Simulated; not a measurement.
Subject: the energy of the reaction as written. Reaction: cell B → cell A. A negative value means that the right-hand side lies lower.

Cell A: a supercell of 96 sites of HfO2 (P4₂/nmc) with Ti on a Hf site (6 O at 1.86–2.39 Å); Ti on a Hf site (6 O at 1.86–2.22 Å); Ti on a Hf site (6 O at 1.86–2.34 Å); Ti on a Hf site (6 O at 1.88–2.24 Å); the closest two of these centres are 3.6 Å apart, the farthest 6.1 Å; atoms over 4.5 Å from these centres sit 0.44 Å off their sites on average, so the host itself has distorted; spin state with PBE: run without spin, k-point mesh 2×2×2.
```
CELL_PARAMETERS angstrom
     10.19486     0.00000     0.00000
      0.00000    10.19486     0.00000
      0.00000     0.00000    10.52856
ATOMIC_POSITIONS crystal
  Hf 0.26922 0.51019 0.23240
  Hf 0.01232 0.50615 0.02878
  O  0.14365 0.60367 0.37004
  O  0.14162 0.64522 0.11965
  O  0.08262 0.34165 0.43413
  O  0.09866 0.40229 0.18260
  Hf 0.27175 0.50952 0.73257
  Hf 0.01547 0.51042 0.52985
  O  0.14096 0.60359 0.87025
  O  0.14853 0.64660 0.62014
  O  0.08853 0.34087 0.93666
  O  0.10211 0.40109 0.68199
  Hf 0.52711 0.73785 0.25872
  Hf 0.26706 0.73712 0.98381
  O  0.34510 0.84062 0.31580
  O  0.34063 0.90910 0.06640
  O  0.39962 0.60665 0.37846
  O  0.39695 0.64506 0.13012
  Hf 0.51669 0.74885 0.76004
  Hf 0.27122 0.73930 0.48197
  O  0.33711 0.83761 0.81564
  O  0.33949 0.90655 0.56805
  O  0.39444 0.60598 0.88105
  O  0.40262 0.64457 0.62944
  Hf 0.26228 0.00413 0.23919
  Hf 0.01810 0.00732 0.01844
  O  0.13808 0.10878 0.36577
  O  0.13718 0.14168 0.11660
  O  0.10010 0.84830 0.43268
  O  0.08393 0.90703 0.18585
  Hf 0.26469 0.00483 0.73497
  Hf 0.01713 0.00891 0.51605
  O  0.14638 0.10722 0.86751
  O  0.14119 0.14012 0.61520
  O  0.09712 0.84665 0.93537
  O  0.08337 0.90928 0.68518
  Hf 0.51004 0.24350 0.25983
  Hf 0.26859 0.24295 0.98780
  O  0.33691 0.34298 0.31753
  O  0.34790 0.40846 0.06788
  O  0.38659 0.11034 0.38729
  O  0.38388 0.13941 0.13902
  Hf 0.51287 0.24174 0.76273
  Hf 0.26264 0.24889 0.48647
  O  0.33892 0.33975 0.81946
  O  0.34322 0.41231 0.56522
  O  0.40059 0.10511 0.89272
  O  0.38901 0.14095 0.63702
  Ti 0.76068 0.48959 0.22532
  Hf 0.52529 0.51481 0.01009
  O  0.65654 0.60168 0.34908
  O  0.65311 0.65341 0.10015
  O  0.58859 0.34222 0.42370
  O  0.59116 0.40851 0.17330
  Hf 0.75561 0.49614 0.73543
  Hf 0.52791 0.51250 0.50617
  O  0.64532 0.62092 0.85529
  O  0.65975 0.64635 0.59907
  O  0.59907 0.35509 0.91861
  O  0.58470 0.40732 0.67160
  Hf 0.01213 0.74074 0.27987
  Ti 0.75793 0.76111 0.97375
  O  0.83110 0.84360 0.31285
  O  0.83638 0.89649 0.06412
  O  0.90383 0.65187 0.44052
  O  0.90238 0.59860 0.19135
  Hf 0.01511 0.74315 0.77871
  Ti 0.76043 0.75879 0.47603
  O  0.82965 0.84264 0.81467
  O  0.83724 0.89819 0.56249
  O  0.89493 0.64593 0.93906
  O  0.91132 0.60463 0.68714
  Hf 0.75828 0.00818 0.22832
  Ti 0.50178 0.99801 0.02326
  O  0.63630 0.10847 0.35415
  O  0.62980 0.13710 0.09987
  O  0.59053 0.84104 0.42541
  O  0.58174 0.91136 0.17676
  Hf 0.76457 0.01121 0.73013
  Hf 0.51192 0.00784 0.51021
  O  0.65008 0.12208 0.84767
  O  0.63873 0.14201 0.60257
  O  0.58101 0.86123 0.93046
  O  0.58789 0.91162 0.67691
  Hf 0.01645 0.24184 0.26650
  Hf 0.76342 0.23697 0.97901
  O  0.83705 0.35147 0.31311
  O  0.83283 0.40597 0.06550
  O  0.88720 0.10874 0.38446
  O  0.88420 0.14132 0.13469
  Hf 0.02134 0.24151 0.76945
  Hf 0.76339 0.24293 0.48006
  O  0.84908 0.34465 0.81976
  O  0.83556 0.40608 0.56469
  O  0.89407 0.10302 0.88572
  O  0.89053 0.14152 0.63493
```

Cell B: a supercell of 96 sites of HfO2 (P2₁/c) with Ti on a Hf site (7 O at 1.87–2.41 Å); Ti on a Hf site (7 O at 1.85–2.49 Å); Ti on a Hf site (7 O at 1.86–2.39 Å); Ti on a Hf site (7 O at 1.86–2.46 Å); the closest two of these centres are 3.6 Å apart, the farthest 6.3 Å; spin state with PBE: run without spin, k-point mesh 2×2×2.
```yaml
crystal:
  lattice:
    - [10.32221, 0.00000, -0.01022]
    - [0.00000, 10.42374, 0.00000]
    - [-1.78579, 0.00000, 10.55442]
  atoms:
    - { symbol: Hf, position: [0.13877, 0.22892, 0.35513] }
    - { symbol: Hf, position: [0.36243, 0.27149, 0.14678] }
    - { symbol: Hf, position: [0.35999, 0.48252, 0.39783] }
    - { symbol: Hf, position: [0.13660, 0.02259, 0.10302] }
    - { symbol: O, position: [0.22611, 0.37220, 0.48962] }
    - { symbol: O, position: [0.27169, 0.12840, 0.01038] }
    - { symbol: O, position: [0.27533, 0.12296, 0.26275] }
    - { symbol: O, position: [0.22634, 0.38153, 0.23840] }
    - { symbol: O, position: [0.03327, 0.16497, 0.17526] }
    - { symbol: O, position: [0.46573, 0.33570, 0.32695] }
    - { symbol: O, position: [0.46947, 0.41076, 0.07430] }
    - { symbol: O, position: [0.03234, 0.08818, 0.42502] }
    - { symbol: Hf, position: [0.13806, 0.22770, 0.85324] }
    - { symbol: Hf, position: [0.36309, 0.26936, 0.64532] }
    - { symbol: Hf, position: [0.36520, 0.47525, 0.89516] }
    - { symbol: Hf, position: [0.13974, 0.01682, 0.60197] }
    - { symbol: O, position: [0.22533, 0.37193, 0.98762] }
    - { symbol: O, position: [0.27654, 0.12608, 0.51170] }
    - { symbol: O, position: [0.27589, 0.11860, 0.76081] }
    - { symbol: O, position: [0.22743, 0.37493, 0.73699] }
    - { symbol: O, position: [0.03538, 0.16194, 0.67421] }
    - { symbol: O, position: [0.47021, 0.33204, 0.82239] }
    - { symbol: O, position: [0.46965, 0.40936, 0.57543] }
    - { symbol: O, position: [0.02596, 0.08510, 0.92219] }
    - { symbol: Ti, position: [0.12901, 0.72634, 0.35443] }
    - { symbol: Hf, position: [0.36077, 0.77232, 0.14524] }
    - { symbol: Hf, position: [0.35801, 0.97333, 0.39287] }
    - { symbol: Hf, position: [0.13836, 0.52427, 0.10688] }
    - { symbol: O, position: [0.22084, 0.86586, 0.47833] }
    - { symbol: O, position: [0.27481, 0.62839, 0.01511] }
    - { symbol: O, position: [0.26946, 0.62714, 0.26928] }
    - { symbol: O, position: [0.22633, 0.88208, 0.23216] }
    - { symbol: O, position: [0.03623, 0.66739, 0.18001] }
    - { symbol: O, position: [0.46913, 0.83781, 0.32210] }
    - { symbol: O, position: [0.46891, 0.90789, 0.06863] }
    - { symbol: O, position: [0.03920, 0.59591, 0.42428] }
    - { symbol: Hf, position: [0.13823, 0.72811, 0.85171] }
    - { symbol: Ti, position: [0.37302, 0.77579, 0.64132] }
    - { symbol: Hf, position: [0.36211, 0.97549, 0.89130] }
    - { symbol: Hf, position: [0.14179, 0.52746, 0.60823] }
    - { symbol: O, position: [0.22281, 0.87269, 0.98212] }
    - { symbol: O, position: [0.28166, 0.63154, 0.52169] }
    - { symbol: O, position: [0.26970, 0.61617, 0.76778] }
    - { symbol: O, position: [0.22837, 0.87268, 0.73010] }
    - { symbol: O, position: [0.02832, 0.66565, 0.67671] }
    - { symbol: O, position: [0.46263, 0.83386, 0.81600] }
    - { symbol: O, position: [0.46309, 0.90654, 0.57556] }
    - { symbol: O, position: [0.03004, 0.59315, 0.92796] }
    - { symbol: Hf, position: [0.63426, 0.22415, 0.35877] }
    - { symbol: Hf, position: [0.86195, 0.27340, 0.14699] }
    - { symbol: Hf, position: [0.86236, 0.47835, 0.39626] }
    - { symbol: Hf, position: [0.63844, 0.02137, 0.10207] }
    - { symbol: O, position: [0.72743, 0.36895, 0.48816] }
    - { symbol: O, position: [0.77317, 0.13197, 0.01676] }
    - { symbol: O, position: [0.77469, 0.12257, 0.26745] }
    - { symbol: O, position: [0.72524, 0.37927, 0.23943] }
    - { symbol: O, position: [0.53102, 0.15830, 0.17904] }
    - { symbol: O, position: [0.96998, 0.34072, 0.32521] }
    - { symbol: O, position: [0.96662, 0.41627, 0.07516] }
    - { symbol: O, position: [0.53415, 0.08001, 0.43413] }
    - { symbol: Hf, position: [0.64481, 0.22304, 0.85699] }
    - { symbol: Hf, position: [0.86469, 0.26957, 0.64662] }
    - { symbol: Hf, position: [0.86237, 0.48004, 0.89555] }
    - { symbol: Ti, position: [0.63440, 0.02483, 0.60539] }
    - { symbol: O, position: [0.72620, 0.37290, 0.98728] }
    - { symbol: O, position: [0.76885, 0.12237, 0.52082] }
    - { symbol: O, position: [0.78196, 0.11568, 0.77006] }
    - { symbol: O, position: [0.72645, 0.37645, 0.73761] }
    - { symbol: O, position: [0.53963, 0.15078, 0.67389] }
    - { symbol: O, position: [0.96911, 0.33828, 0.82493] }
    - { symbol: O, position: [0.96899, 0.41540, 0.57418] }
    - { symbol: O, position: [0.53178, 0.08620, 0.92471] }
    - { symbol: Hf, position: [0.63794, 0.72702, 0.35240] }
    - { symbol: Hf, position: [0.86461, 0.77309, 0.14154] }
    - { symbol: Hf, position: [0.86310, 0.97691, 0.39504] }
    - { symbol: Hf, position: [0.63871, 0.52221, 0.10378] }
    - { symbol: O, position: [0.72641, 0.86882, 0.48137] }
    - { symbol: O, position: [0.77494, 0.63133, 0.01139] }
    - { symbol: O, position: [0.77749, 0.62209, 0.26153] }
    - { symbol: O, position: [0.72956, 0.87789, 0.23266] }
    - { symbol: O, position: [0.53165, 0.66068, 0.17531] }
    - { symbol: O, position: [0.97465, 0.83629, 0.32360] }
    - { symbol: O, position: [0.96474, 0.91651, 0.06831] }
    - { symbol: O, position: [0.53417, 0.58523, 0.42520] }
    - { symbol: Hf, position: [0.63660, 0.73324, 0.85071] }
    - { symbol: Hf, position: [0.85509, 0.77630, 0.64094] }
    - { symbol: Ti, position: [0.87194, 0.97718, 0.89438] }
    - { symbol: Hf, position: [0.63685, 0.52080, 0.60418] }
    - { symbol: O, position: [0.72989, 0.87712, 0.97772] }
    - { symbol: O, position: [0.77513, 0.62695, 0.51164] }
    - { symbol: O, position: [0.77003, 0.62338, 0.76012] }
    - { symbol: O, position: [0.71269, 0.88244, 0.72299] }
    - { symbol: O, position: [0.52548, 0.66537, 0.67063] }
    - { symbol: O, position: [0.95794, 0.84631, 0.82359] }
    - { symbol: O, position: [0.96726, 0.91253, 0.57302] }
    - { symbol: O, position: [0.53396, 0.58758, 0.92318] }
```

Computed with an electronic-structure code (plane waves, PAW), the program's default PAW set, cutoff 420 eV, 500 eV for r2SCAN. The structures are at rest with PBE, within the held lattices; other levels are single points on them. Neutral cells; Fermi-Dirac smearing of at most 0.05 eV in the solids, energies taken to zero width. The lattices are those relaxed with PBE, so at other levels the solids can be strained, which adds to the spread. Larger cells are relaxed from a start prepared with the learned potential CHGNet till forces fall under 0.03 eV/Å, which some starts already meet. A dispersion term (D3(BJ), or D4 for r2SCAN) was computed beside these levels and is taken off wherever the name lacks it. The PAW files were made for PBE and serve at the other functionals too. Space groups of crystals are read within 0.01 Å. No zero-point or thermal terms. No structure search was made; lower ones may exist. The runs are scalar-relativistic, without spin-orbit coupling. Values are for these cell sizes. The host distorts throughout a defect's cell, so the value holds the energy of that distortion too.

Question: Estimate the value that r2SCAN returns for this input.

Answer: 1.27 eV, for cell B → cell A.

Question: How does the value move with the functional?

Answer: 
| Method | value (eV) | less r2SCAN |
|---|---|---|
| PBE | 2.12 | 0.85 |

The levels shown span 0.85 eV, from r2SCAN (1.27) to PBE (2.12).

The program is a code for electronic structure.
